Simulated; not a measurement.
## Effect of biaxial strain −1.67 %, plane normal [111], relaxed out of plane on PbSe

The reference is PbSe in the rock salt structure (space group Fm-3m, No. 225; a = 6.1016 Å). Axes: x, y, z lie along the cube axes.

It is then changed as follows: biaxial strain −1.67 %, plane normal [111], relaxed out of plane (Cartesian); in-plane vectors clamped, the third vector and the atoms free.

The values are results of PBEsol (plane waves to 420 eV, PAW, spin-orbit coupling left out), not measurements. k-mesh 9×9×9 (Γ-centred); smearing 0.05 eV (Fermi–Dirac).

| quantity | base | changed | shift |
|---|---|---|---|
| volume per atom | 28.39 Å³ | 27.95 Å³ | -0.44 Å³ |
| space group | Fm-3m (No. 225) | R-3m (No. 166) | – |
| shortest interatomic distance | 3.051 Å | 3.036 Å | -0.015 Å |
| energy relative to the base (free energy F) | 0 meV/atom | +3.7 meV/atom | +3.7 meV/atom |
| pressure (mean of the normal stresses, compression positive) | 0.0 GPa | 0.8 GPa | +0.8 GPa |
| band gap | 0.17 eV | zero | – |
| out-of-plane strain (rough) | – | +1.81 % | – |
| mean in-plane stress (compression positive) (rough) | – | +1.3 GPa | – |

The mesh was chosen for an insulator and is coarse for the gapless case. Without a gap, meshes like the base's 9×9×9 leave anisotropic stresses uncertain by several tenths of a GPa, and small strain energies with them. Spin-orbit coupling, missing from the scalar runs, can matter with Pb. No phonon test of stability was made. The final runs are not spin-polarised. The zero or small gap of PbSe can change with the level of theory.

The program is an electronic-structure code.
